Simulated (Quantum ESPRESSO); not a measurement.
# Worked example: self-consistent single point of CoNiGe (P6_3/mmc, 6 atoms in the cell) in Quantum ESPRESSO

Level of theory: PBEsol, PSlibrary PAW (PBE) pseudopotentials (plane waves; Quantum ESPRESSO).

Input as run:

```fortran
&CONTROL
   calculation = 'scf'
   prefix = 'conige'
   outdir = './tmp/'
   pseudo_dir = './'
   tprnfor = .true.
   tstress = .true.
/
&SYSTEM
   ibrav = 0
   nat = 6
   ntyp = 3
   ecutwfc = 50
   ecutrho = 300
   occupations = 'smearing'
   smearing = 'fermi-dirac'
   degauss = 0.0073499
   input_dft = 'pbesol'
/
&ELECTRONS
   conv_thr = 1.0e-11
   mixing_beta = 0.7
/
ATOMIC_SPECIES
Co    58.9332  Co.pbe-n-kjpaw_psl.1.0.0.UPF
Ni    58.6934  Ni.pbe-n-kjpaw_psl.1.0.0.UPF
Ge    72.6300  Ge.pbe-n-kjpaw_psl.1.0.0.UPF
ATOMIC_POSITIONS {crystal}
Co    0.00000000    0.00000000    0.50000000
Co    0.00000000    0.00000000    0.00000000
Ni    0.33333333    0.66666667    0.75000000
Ni    0.66666667    0.33333333    0.25000000
Ge    0.33333333    0.66666667    0.25000000
Ge    0.66666667    0.33333333    0.75000000
K_POINTS {automatic}
9 9 6  0 0 0
CELL_PARAMETERS {angstrom}
   3.99411978     0.00000000     0.00000000
  -1.99705989     3.45900919     0.00000000
   0.00000000     0.00000000     5.08234000
```

Log, with long lists cut:

```
     file Co.pbe-n-kjpaw_psl.1.0.0.UPF: wavefunction(s)  4S 3D renormalized
     file Ni.pbe-n-kjpaw_psl.1.0.0.UPF: wavefunction(s)  4S 3D renormalized

     Message from routine setup:
     using ibrav=0 with symmetry is DISCOURAGED, use correct ibrav instead
     G-vector sticks info
     --------------------
     sticks:   dense  smooth     PW     G-vecs:    dense   smooth      PW
     Sum        1165     769    241                41561    22639    3635

     bravais-lattice index     =            0
     lattice parameter (alat)  =       7.5478  a.u.
     unit-cell volume          =     473.8415 (a.u.)^3
     number of atoms/cell      =            6
     number of atomic types    =            3
     number of electrons       =        46.00
     number of Kohn-Sham states=           28
     kinetic-energy cutoff     =      50.0000  Ry
     charge density cutoff     =     300.0000  Ry
     scf convergence threshold =      1.0E-11
     mixing beta               =       0.7000
     number of iterations used =            8  plain     mixing
     Exchange-correlation= PBESOL
                           (   1   4  10   8   0   0   0)

     crystal axes: (cart. coord. in units of alat)
               a(1) = (   1.000000   0.000000   0.000000 )
               a(2) = (  -0.500000   0.866025   0.000000 )
               a(3) = (   0.000000   0.000000   1.272456 )

     reciprocal axes: (cart. coord. in units 2 pi/alat)
               b(1) = (  1.000000  0.577350 -0.000000 )
               b(2) = (  0.000000  1.154701  0.000000 )
               b(3) = (  0.000000 -0.000000  0.785882 )

     ./Co.pbe-n-kjpaw_psl.1.0.0.UPF
     Pseudo is Projector augmented-wave + core cor, Zval =  9.0
     Shape of augmentation charge: PSQ
     Using radial grid of 1193 points,  6 beta functions with:
     Q(r) pseudized with 0 coefficients

     ./Ni.pbe-n-kjpaw_psl.1.0.0.UPF
     Pseudo is Projector augmented-wave + core cor, Zval = 10.0
     Shape of augmentation charge: PSQ
     Using radial grid of 1195 points,  6 beta functions with:
     Q(r) pseudized with 0 coefficients

     ./Ge.pbe-n-kjpaw_psl.1.0.0.UPF
     Pseudo is Projector augmented-wave + core cor, Zval =  4.0
     Shape of augmentation charge: PSQ
     Using radial grid of 1207 points,  4 beta functions with:
     Q(r) pseudized with 0 coefficients

     atomic species   valence    mass     pseudopotential
     Co                9.00    58.93320     Co( 1.00)
     Ni               10.00    58.69340     Ni( 1.00)
     Ge                4.00    72.63000     Ge( 1.00)

     24 Sym. Ops., with inversion, found (12 have fractional translation)

   Cartesian axes

     site n.     atom                  positions (alat units)
         1        Co     tau(   1) = (   0.0000000   0.0000000   0.6362278  )
         2        Co     tau(   2) = (   0.0000000   0.0000000   0.0000000  )
         3        Ni     tau(   3) = (  -0.0000000   0.5773503   0.9543417  )
         4        Ni     tau(   4) = (   0.5000000   0.2886751   0.3181139  )
         5        Ge     tau(   5) = (  -0.0000000   0.5773503   0.3181139  )
         6        Ge     tau(   6) = (   0.5000000   0.2886751   0.9543417  )

     number of k points=    48  Fermi-Dirac smearing, width (Ry)=  0.0073
                       cart. coord. in units 2pi/alat
        k(    1) = (   0.0000000   0.0000000   0.0000000), wk =   0.0041152
        k(    2) = (   0.0000000   0.0000000   0.1309803), wk =   0.0082305
        k(    3) = (   0.0000000   0.0000000   0.2619607), wk =   0.0082305
   [... 45 lines left out ...]

     Dense  grid:    41561 G-vectors     FFT dimensions: (  45,  45,  54)

     Smooth grid:    22639 G-vectors     FFT dimensions: (  36,  36,  48)

     Initial potential from superposition of free atoms

     starting charge      45.9975, renormalised to      46.0000

     Self-consistent Calculation

     iteration #  1     ecut=    50.00 Ry     beta= 0.70
     Davidson diagonalization with overlap
     ethr =  1.00E-02,  avg # of iterations =  2.0

     total energy              =   -1007.28655003 Ry
     estimated scf accuracy    <       0.65006437 Ry

     iteration #  2     ecut=    50.00 Ry     beta= 0.70
     Davidson diagonalization with overlap
     ethr =  1.41E-03,  avg # of iterations =  5.2

     total energy              =   -1006.96257831 Ry
     estimated scf accuracy    <       7.01195499 Ry

     iteration #  3     ecut=    50.00 Ry     beta= 0.70
     Davidson diagonalization with overlap
     ethr =  1.41E-03,  avg # of iterations =  3.6

     total energy              =   -1007.57778404 Ry
     estimated scf accuracy    <       2.86669340 Ry

   [... 10 blocks of this kind left out ...]

     iteration # 14     ecut=    50.00 Ry     beta= 0.70
     Davidson diagonalization with overlap
     ethr =  1.64E-12,  avg # of iterations =  3.7

     total energy              =   -1007.78429787 Ry
     estimated scf accuracy    <          2.1E-09 Ry

     iteration # 15     ecut=    50.00 Ry     beta= 0.70
     Davidson diagonalization with overlap
     ethr =  1.64E-12,  avg # of iterations =  2.1

     End of self-consistent calculation

          k = 0.0000 0.0000 0.0000 (  2871 PWs)   bands (ev):

     0.2910   4.2351   6.9273   8.4055   8.4055   9.4622   9.4622   9.8389
     9.9163   9.9163  10.5055  10.5055  11.2486  11.2486  11.5998  12.0295
    12.2507  12.2507  12.5270  12.5270  13.0661  13.0661  13.9511  15.2501
    16.1258  16.1258  16.2842  16.2842

          k = 0.0000 0.0000 0.1310 (  2841 PWs)   bands (ev):

     0.4491   3.6672   7.4313   8.4409   8.4409   9.2811   9.2811   9.8421
    10.0582  10.0582  10.4711  10.4711  11.3936  11.3936  11.5503  12.1913
    12.2622  12.2622  12.4922  12.4922  12.9509  12.9509  13.9381  15.4092
    15.7153  16.3100  16.3200  16.3200

   [... 46 blocks of this kind left out ...]

     the Fermi energy is    13.0740 ev

!    total energy              =   -1007.78429787 Ry
     estimated scf accuracy    <          7.6E-12 Ry
     smearing contrib. (-TS)   =      -0.01233732 Ry
     internal energy E=F+TS    =   -1007.77196054 Ry

     The total energy is F=E-TS. E is the sum of the following terms:
     one-electron contribution =     -43.74031406 Ry
     hartree contribution      =      83.53422796 Ry
     xc contribution           =    -160.87790985 Ry
     ewald contribution        =    -252.50564739 Ry
     one-center paw contrib.   =    -634.18231720 Ry

     convergence has been achieved in  15 iterations

     Forces acting on atoms (cartesian axes, Ry/au):

     atom    1 type  1   force =     0.00000000    0.00000000    0.00000000
   [... zero for the other atoms too ...]

     Total force =     0.000000     Total SCF correction =     0.000000

          total   stress  (Ry/bohr**3)                   (kbar)     P=      -65.48
  -0.00044231  -0.00000000   0.00000000          -65.07       -0.00        0.00
  -0.00000000  -0.00044231   0.00000000           -0.00      -65.07        0.00
   0.00000000   0.00000000  -0.00045069            0.00        0.00      -66.30

   JOB DONE.
```

The run converged in 15 iterations.

The starting cell comes from a database of computed structures (which also holds hypothetical and non-ambient phases and stackings), without a prior relaxation at this level. Spin polarisation is off. With a pressure of about -7 GPa the cell is away from its equilibrium volume at this level.

Cost on one core of a shared machine: roughly 70 s.
